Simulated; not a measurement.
Take ZnO in the wurtzite structure (space group P6_3mc, No. 186; a = 3.2298 Å, c = 5.2148 Å) as the base.

It is then changed as follows: every Zn is replaced by Ti; the structure is relaxed again.

Levels (PAW): PBEsol (420 eV, scalar-relativistic without spin-orbit coupling); r2SCAN (500 eV, without spin-orbit coupling); HSE06 (420 eV, no spin-orbit coupling).

At the geometry relaxed with PBEsol, these levels gave the following band gaps, in shuffled order: (a) 0.38 eV, (b) 0.88 eV, (c) 0.23 eV.

Match each gap to its level.

(a) r2SCAN; (b) HSE06; (c) PBEsol.

Single points use the geometry relaxed with PBEsol. HSE06 gaps are upper bounds (no full band path). Whether these cells are dynamically stable was not tested. As relaxed here, TiO is a hypothetical phase, not in the database extracts checked. The final runs are not spin-polarised. TiO changed shape or symmetry markedly on relaxing and may have left the parent's structure type. A zero or small gap of TiO can be the functional's error rather than a property of the material.
